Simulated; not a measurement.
# How far PBE and PBEsol part for Ir, Ir vacancy

Consider a 12-atom supercell of Ir in the fcc (Cu type) structure (space group Fm-3m, No. 225; a = 3.871 Å) at its relaxed geometry.

(Cell as relaxed with PBE.)

Levels (PAW): PBE (420 eV, no spin-orbit coupling); PBEsol (420 eV, no spin-orbit coupling).

Each level relaxes its own structure.

Perturbation: a neutral Ir vacancy, atoms relaxed at fixed cell, starting from a slightly rattled geometry.

```tsv
quantity	PBE	PBEsol
largest displacement of a host atom from its site in the perfect cell	0.03 Å	0.03 Å
pressure	-9.2 GPa	-10.4 GPa
```

PBE's pressure lies 1.2 GPa above PBEsol's; the two agree on the largest displacement of a host atom from its site in the perfect cell. Neither level is exact; PBEsol is the comparison here, not a measurement.

In so small a cell the defect repeats every few ångströms: this is an ordered compound, not a dilute defect. The final runs are not spin-polarised.
